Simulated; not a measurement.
# Lu, pressure series

The parent structure is Lu in the hcp (Mg type) structure (space group P6_3/mmc, No. 194; a = 3.507 Å, c = 5.462 Å).

Cell and atoms are relaxed at each pressure.

Levels (PAW, earlier PAW set): PBE (420 eV, no spin-orbit coupling); r2SCAN (500 eV, scalar-relativistic without spin-orbit coupling).

The base cell above is that of PBE; each level relaxes its own structures.

```tsv
case	lattice parameter a, PBE	lattice parameter a, r2SCAN
pressure −2 GPa	356.0 pm	355.5 pm
pressure −1 GPa	353.3 pm	352.9 pm
pressure 0.3 GPa	350.0 pm	349.8 pm
pressure 0.7 GPa	349.1 pm	348.9 pm
pressure 1.5 GPa	347.3 pm	347.1 pm
pressure 3 GPa	344.2 pm	344.1 pm
pressure 5 GPa	340.4 pm	340.5 pm
pressure 7.5 GPa	336.2 pm	336.5 pm
pressure 10 GPa	332.4 pm	333.0 pm
```

The two levels differ by at most about 0.5 pm. They put the cases in the same order.

Load acts through the strain it causes; cell and atoms are relaxed under it. Stability against distortions was not tested. Competing high-pressure phases were not computed.
